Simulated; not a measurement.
**Hypothetical diamond Fe, thickness series**

Take Fe in the diamond structure (space group Fd-3m, No. 227; a = 4.873 Å; non-magnetic; a hypothetical phase, not in the database extracts checked) as the base. Axes: x, y, z lie along the cube axes.

Free-standing slabs (2 atom(s) a layer) normal to [110] with 15 Å of vacuum; in-plane cell held at bulk.

All numbers come from Kohn–Sham DFT with the PBE functional, run with PAW and 420 eV plane waves, scalar-relativistic without spin-orbit coupling.

Notes on the quantities. excess energy per area of both faces: slab less bulk energy over the cell's area: twice a surface energy; uncertain by up to 0.1 J/m².

```tsv
variant	excess energy per area of both faces	shortest interatomic distance	thickness between the outermost nuclei
base	–	3.988 bohr	–
1 layer	–	3.863 bohr	–
2 layers	3.95 J/m²	3.818 bohr	1.74 Å
3 layers	4.20 J/m²	3.925 bohr	3.58 Å
4 layers	4.2 J/m²	3.910 bohr	5.29 Å
5 layers	4.2 J/m²	3.918 bohr	7.01 Å
6 layers	4.2 J/m²	3.918 bohr	8.71 Å
7 layers	4.2 J/m²	3.919 bohr	10.44 Å
```

Slab and bulk use different k-meshes, which limits the precision of the excess energy. Stability against distortions was not tested. Starting moments died away, wholly or in part, for the base; another magnetic solution may exist. The final runs are not spin-polarised. Fe has a high density of states at the Fermi level and may be magnetic at this level.
